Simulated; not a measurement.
The structure below was relaxed with PBEsol-D3(BJ), scalar-relativistic without spin-orbit coupling, earlier PAW set.

```
CdSe
1.0
    4.30594     0.00000     0.00000
   -2.15297     3.72906     0.00000
    0.00000     0.00000    14.03140
Cd Se
4 4
Cartesian
  0.00000   2.48604   8.03141
  2.15297   1.24302   1.01571
  2.15297   1.24302   5.99999
  0.00000   2.48604  13.01569
  0.00000   2.48604   1.81210
  2.15297   1.24302   8.82780
  2.15297   1.24302  12.21930
  0.00000   2.48604   5.20360
```

### Question
Find the space group and the Wyckoff positions.

### Answer
Space group P6₃/mmc (No. 194); a = b = 4.306 Å, c = 14.031 Å, α = β = 90.00°, γ = 120.00°

```tsv
atom	site	symmetry	x	y	z
Cd	4f	3m.	0.6667	0.3333	0.0724
Se	4f	3m.	0.3333	0.6667	0.1291
```

### Question
Describe the coordination.

### Answer
The crystal has 8 atoms in its conventional cell. Cell: a = 4.3059 Å, b = 4.3059 Å, c = 14.0314 Å, α = 90.00°, β = 90.00°, γ = 120.00°. Cd has 3 Se at 2.610 Å and 1 Se at 2.828 Å (tetrahedral). Se is coordinated by 3 Cd at 2.610 Å and 1 Cd at 2.828 Å. (Neighbours: up to the widest gap in distance over summed covalent radii, below 1.35, at either atom; cation-cation and far metal-metal contacts left out.)

Whether these cells are dynamically stable was not tested. The cell was made from InSe by this change: In → Cd; the result is a hypothetical phase, not in the database extracts checked. CdSe changed shape or symmetry markedly on relaxing and may have left the parent's structure type.
